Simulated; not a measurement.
Consider InAs in the zinc blende structure (space group F-43m, No. 216; a = 6.087 Å).

It is then changed as follows: Al takes the place of In on all its sites; the structure is relaxed again.

Levels (PAW): PBEsol (420 eV, without spin-orbit coupling); r2SCAN (500 eV, spin-orbit coupling left out); HSE06 (420 eV, without spin-orbit coupling).

One geometry, relaxed with PBEsol, under each level:

Notes on the quantities. hole mass: degenerate bands, along [100].

| level | band gap | lowest conduction level above the VBM at special points | electron mass | hole mass | pressure |
|---|---|---|---|---|---|
| PBEsol | 1.34 eV | X 1.34 eV; Γ 1.91 eV; L 2.05 eV; K 2.16 eV | 0.87 mₑ along k, 0.24 mₑ across (at X) | 0.11, 0.48, 0.48 mₑ (at Γ) | 0.00 GPa |
| r2SCAN | 1.81 eV | X 1.81 eV; Γ 2.65 eV; L 2.63 eV; K 2.64 eV | 0.82 mₑ along k, 0.24 mₑ across (at X) | 0.14, 0.48, 0.48 mₑ (at Γ) | 0.13 GPa |
| HSE06 | 2.09 eV | X 2.09 eV; Γ 2.89 eV; L 2.90 eV | – | – | – |

Single points use the geometry relaxed with PBEsol. Their cutoffs differ, which shifts pressures a little. HSE06 gaps are upper bounds (no full band path). Effective masses come from finite differences of ±0.01 Å⁻¹. Along k means along the line from Γ to the band edge. Whether these cells are dynamically stable was not tested. All final runs are without spin polarisation.
